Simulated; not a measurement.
Starting geometry of a relaxation of a model of amorphous In44W2O72, as a machine-learned potential (CHGNet) left it. It is a model cell: composition and starting density were chosen by hand, and all elements were melted together.

```yaml
crystal:
  lattice:
    - [11.71169, 0.00000, 0.00000]
    - [0.00000, 11.71169, 0.00000]
    - [0.00000, 0.00000, 11.71169]
  atoms:
    - { symbol: In, position: [0.47805, 0.83358, 0.89620] }
    - { symbol: In, position: [0.29025, 0.50393, 0.55688] }
    - { symbol: In, position: [0.19971, 0.67685, 0.80471] }
    - { symbol: In, position: [0.36180, 0.62906, 0.06630] }
    - { symbol: In, position: [0.04839, 0.38965, 0.32497] }
    - { symbol: In, position: [0.73740, 0.33855, 0.28471] }
    - { symbol: In, position: [0.88864, 0.60467, 0.78748] }
    - { symbol: In, position: [0.51152, 0.14614, 0.73778] }
    - { symbol: In, position: [0.81744, 0.15497, 0.76027] }
    - { symbol: In, position: [0.38429, 0.03342, 0.47817] }
    - { symbol: In, position: [0.77271, 0.68057, 0.54653] }
    - { symbol: In, position: [0.98457, 0.88057, 0.69322] }
    - { symbol: In, position: [0.19533, 0.10181, 0.26731] }
    - { symbol: In, position: [0.88657, 0.89766, 0.96442] }
    - { symbol: In, position: [0.07137, 0.38120, 0.79269] }
    - { symbol: In, position: [0.35024, 0.14728, 0.97242] }
    - { symbol: In, position: [0.96166, 0.14791, 0.47322] }
    - { symbol: In, position: [0.03894, 0.60182, 0.05357] }
    - { symbol: In, position: [0.86232, 0.39800, 0.56024] }
    - { symbol: In, position: [0.16142, 0.90144, 0.01353] }
    - { symbol: In, position: [0.66485, 0.82392, 0.14750] }
    - { symbol: In, position: [0.37593, 0.42121, 0.83096] }
    - { symbol: In, position: [0.18414, 0.37008, 0.08873] }
    - { symbol: In, position: [0.50990, 0.62149, 0.33797] }
    - { symbol: In, position: [0.04636, 0.62421, 0.52491] }
    - { symbol: In, position: [0.64405, 0.09414, 0.98521] }
    - { symbol: In, position: [0.67085, 0.39756, 0.80918] }
    - { symbol: In, position: [0.90073, 0.08285, 0.18373] }
    - { symbol: In, position: [0.25858, 0.94606, 0.74379] }
    - { symbol: In, position: [0.45360, 0.72309, 0.61812] }
    - { symbol: In, position: [0.99565, 0.82204, 0.22854] }
    - { symbol: In, position: [0.54407, 0.10252, 0.24257] }
    - { symbol: In, position: [0.05562, 0.13601, 0.88567] }
    - { symbol: In, position: [0.50628, 0.36106, 0.09996] }
    - { symbol: In, position: [0.35590, 0.88557, 0.19104] }
    - { symbol: In, position: [0.11393, 0.92977, 0.45279] }
    - { symbol: In, position: [0.70304, 0.88716, 0.74807] }
    - { symbol: In, position: [0.66340, 0.18550, 0.52081] }
    - { symbol: In, position: [0.58403, 0.46690, 0.56968] }
    - { symbol: In, position: [0.20896, 0.22255, 0.60907] }
    - { symbol: In, position: [0.85292, 0.34246, 0.01875] }
    - { symbol: In, position: [0.63139, 0.88774, 0.44276] }
    - { symbol: In, position: [0.21823, 0.66403, 0.30799] }
    - { symbol: In, position: [0.65266, 0.56694, 0.03164] }
    - { symbol: W, position: [0.82810, 0.60416, 0.28797] }
    - { symbol: W, position: [0.41130, 0.30781, 0.37328] }
    - { symbol: O, position: [0.35897, 0.64824, 0.45828] }
    - { symbol: O, position: [0.88112, 0.55945, 0.45831] }
    - { symbol: O, position: [0.59649, 0.64499, 0.51486] }
    - { symbol: O, position: [0.74089, 0.51426, 0.66905] }
    - { symbol: O, position: [0.71255, 0.94074, 0.92786] }
    - { symbol: O, position: [0.52702, 0.95062, 0.15292] }
    - { symbol: O, position: [0.15206, 0.88552, 0.61956] }
    - { symbol: O, position: [0.34613, 0.33769, 0.01993] }
    - { symbol: O, position: [0.74199, 0.85301, 0.57573] }
    - { symbol: O, position: [0.21944, 0.04410, 0.88836] }
    - { symbol: O, position: [0.01120, 0.02605, 0.02983] }
    - { symbol: O, position: [0.85814, 0.19343, 0.32059] }
    - { symbol: O, position: [0.69896, 0.39352, 0.10884] }
    - { symbol: O, position: [0.98168, 0.63626, 0.22776] }
    - { symbol: O, position: [0.93415, 0.71136, 0.63400] }
    - { symbol: O, position: [0.82936, 0.90880, 0.15408] }
    - { symbol: O, position: [0.08549, 0.75903, 0.39585] }
    - { symbol: O, position: [0.65904, 0.06248, 0.67349] }
    - { symbol: O, position: [0.54379, 0.45231, 0.92322] }
    - { symbol: O, position: [0.00474, 0.42561, 0.07395] }
    - { symbol: O, position: [0.59418, 0.31214, 0.66709] }
    - { symbol: O, position: [0.78830, 0.50241, 0.91188] }
    - { symbol: O, position: [0.18393, 0.62360, 0.63638] }
    - { symbol: O, position: [0.55791, 0.28373, 0.27723] }
    - { symbol: O, position: [0.48396, 0.02354, 0.88455] }
    - { symbol: O, position: [0.67671, 0.21833, 0.85846] }
    - { symbol: O, position: [0.57341, 0.76891, 0.75651] }
    - { symbol: O, position: [0.88395, 0.44327, 0.27096] }
    - { symbol: O, position: [0.95568, 0.98010, 0.53298] }
    - { symbol: O, position: [0.20275, 0.55710, 0.13782] }
    - { symbol: O, position: [0.70806, 0.35710, 0.46451] }
    - { symbol: O, position: [0.01007, 0.32213, 0.48318] }
    - { symbol: O, position: [0.37766, 0.70916, 0.23556] }
    - { symbol: O, position: [0.82620, 0.74522, 0.36100] }
    - { symbol: O, position: [0.39850, 0.24323, 0.82404] }
    - { symbol: O, position: [0.51323, 0.17823, 0.07509] }
    - { symbol: O, position: [0.92323, 0.01549, 0.80614] }
    - { symbol: O, position: [0.29186, 0.32748, 0.48147] }
    - { symbol: O, position: [0.05204, 0.57243, 0.87280] }
    - { symbol: O, position: [0.79323, 0.17094, 0.07238] }
    - { symbol: O, position: [0.14987, 0.52032, 0.40749] }
    - { symbol: O, position: [0.33844, 0.36534, 0.25046] }
    - { symbol: O, position: [0.23569, 0.38692, 0.70134] }
    - { symbol: O, position: [0.06771, 0.20061, 0.71098] }
    - { symbol: O, position: [0.65025, 0.05713, 0.38382] }
    - { symbol: O, position: [0.50150, 0.53737, 0.14852] }
    - { symbol: O, position: [0.03321, 0.99918, 0.28284] }
    - { symbol: O, position: [0.17696, 0.81820, 0.18173] }
    - { symbol: O, position: [0.15413, 0.11983, 0.45718] }
    - { symbol: O, position: [0.43875, 0.52624, 0.67011] }
    - { symbol: O, position: [0.91496, 0.27588, 0.86218] }
    - { symbol: O, position: [0.30822, 0.57148, 0.90396] }
    - { symbol: O, position: [0.47617, 0.89011, 0.53251] }
    - { symbol: O, position: [0.97268, 0.47835, 0.67821] }
    - { symbol: O, position: [0.12062, 0.83745, 0.84065] }
    - { symbol: O, position: [0.14766, 0.28558, 0.92982] }
    - { symbol: O, position: [0.27343, 0.03853, 0.11379] }
    - { symbol: O, position: [0.59780, 0.77924, 0.30728] }
    - { symbol: O, position: [0.34946, 0.79084, 0.75827] }
    - { symbol: O, position: [0.27966, 0.94501, 0.35943] }
    - { symbol: O, position: [0.47897, 0.44682, 0.42085] }
    - { symbol: O, position: [0.83106, 0.21186, 0.59320] }
    - { symbol: O, position: [0.33845, 0.81011, 0.01229] }
    - { symbol: O, position: [0.85328, 0.78729, 0.81878] }
    - { symbol: O, position: [0.48262, 0.19748, 0.49195] }
    - { symbol: O, position: [0.11782, 0.26106, 0.22123] }
    - { symbol: O, position: [0.33616, 0.08590, 0.64694] }
    - { symbol: O, position: [0.00334, 0.78075, 0.04127] }
    - { symbol: O, position: [0.37456, 0.14800, 0.31365] }
    - { symbol: O, position: [0.57816, 0.73268, 0.01592] }
    - { symbol: O, position: [0.77089, 0.65761, 0.14257] }
    - { symbol: O, position: [0.68474, 0.53915, 0.31630] }
```

Computed with PBE, scalar-relativistic without spin-orbit coupling (plane waves to 420 eV, PAW). Sampling: the zone centre alone; Fermi-Dirac width 0.02 eV; no spin polarisation. The cell may change its volume and shape.

Neighbours within In-In 3.12 Å, In-W 3.08 Å, In-O 2.74 Å, W-W 3.04 Å, W-O 2.51 Å, O-O 1.58 Å count as bonded. Two cations that share two anions don't count as bonded, nor two that share one unless they lie closer than In-In 3.04 Å, In-W 3.00 Å, W-W 2.95 Å.

Q: What does the relaxation do?

A: The energy falls by 9 meV/atom in 23 steps, and the largest force component goes from 1.10 to 0.025 eV/Å. The calculation finished and met its thresholds. The volume changes by +0.7 %, to 1618.1 Å³ (the energy change holds a step of up to some meV/atom where a fresh plane-wave basis is taken at the new cell). Stress components of up to 0.0 GPa stay. Mean coordination at one set of cut-offs (metal atoms count anions alone where O, N, F or Cl are present): In 5.64 to 5.57, W 6.00 to 6.00, O 3.61 to 3.57. A later run seeded with moments lost them.

Q: Which 6 atoms move most, and how (Å, apart from the cell's own change and a common shift)?

A: 
```json
[
 {"atom": "In12", "dx": "-0.48", "dy": "0.22", "dz": "-0.61"},
 {"atom": "O83", "dx": "-0.56", "dy": "-0.33", "dz": "-0.29"},
 {"atom": "O110", "dx": "-0.39", "dy": "-0.35", "dz": "0.31"},
 {"atom": "O75", "dx": "-0.15", "dy": "0.01", "dz": "-0.58"},
 {"atom": "O54", "dx": "0.02", "dy": "-0.31", "dz": "0.36"},
 {"atom": "O53", "dx": "-0.37", "dy": "0.24", "dz": "0.00"}
]
```
